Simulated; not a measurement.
Consider a (001) superlattice of 14 double layers of GaAs and 4 of InP (both in the zinc blende type), in-plane lattice that of InP; the cell holds Ga14As14In4P4; its two interfaces are unlike, and offsets are their mean.

All values below come from PBE (plane waves to 420 eV, PAW). Scalar-relativistic, without spin–orbit coupling; PBE gaps are too small against experiment. Its k-point mesh 7×7×1, Fermi–Dirac width 0.01 eV.

Task: Predict its period and its gap at Γ.

Result: 
- period = 50.83 Å
- in-plane lattice vector = 4.215 Å
- strain of bulk GaAs held on this lattice, in plane and along the normal = +3.74 %, then -3.25 %
- PBE gap of the superlattice at Γ = 0.15 eV. This is only an upper bound on its PBE gap over the whole zone, not on the measured gap: bulk GaAs strained this way is gapless in PBE, with its band edges meeting just off Γ, and the superlattice's mesh is too coarse to show such a near-crossing.
